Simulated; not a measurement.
# Ti3Al under a change: biaxial strain +1.27 %, plane normal [001], relaxed out of plane

Take Ti3Al (space group P6_3/mmc, No. 194; a = 5.755 Å, c = 4.655 Å) as the base. Axes: x lies along a and z along c of the hexagonal cell.

Perturbation: tensile biaxial strain of 1.27 % in the plane normal to [001], as in epitaxy on a mismatched substrate; the out-of-plane cell vector and the atoms relax.

Level of theory: PBE, PAW, cutoff 420 eV, no spin-orbit coupling, earlier PAW set. Γ-centred 10×10×10 mesh, Fermi–Dirac width 0.05 eV.

The volume per atom increases by 0.30 Å³ (16.69 Å³ → 16.99 Å³) and the space group is still P6_3/mmc (No. 194). The shortest interatomic distance goes up by 0.016 Å, from 2.824 Å (Ti–Ti) to 2.840 Å (now a Ti–Al pair, as the short Ti–Ti contacts stretch to 2.862 Å), and the energy increases by 3.8 meV/atom. The band gap is still zero and the out-of-plane strain is -0.74 % (rough).

Final structure (turned so that z lies along the plane normal):

```yaml
crystal:
  lattice:
    - [5.82839, 0.00000, 0.00000]
    - [2.91420, 5.04754, 0.00000]
    - [0.00000, 0.00000, 4.62036]
  atoms:
    - { symbol: Ti, position: [0.83032, 0.83032, 0.25000] }
    - { symbol: Ti, position: [0.16968, 0.66064, 0.75000] }
    - { symbol: Ti, position: [0.33936, 0.83032, 0.25000] }
    - { symbol: Ti, position: [0.16968, 0.16968, 0.75000] }
    - { symbol: Ti, position: [0.83032, 0.33936, 0.25000] }
    - { symbol: Ti, position: [0.66064, 0.16968, 0.75000] }
    - { symbol: Al, position: [0.33333, 0.33333, 0.25000] }
    - { symbol: Al, position: [0.66667, 0.66667, 0.75000] }
```

Without a gap, meshes like the base's 10×10×10 leave anisotropic stresses uncertain by several tenths of a GPa, and small strain energies with them. Whether these cells are dynamically stable was not tested. The final runs are not spin-polarised.
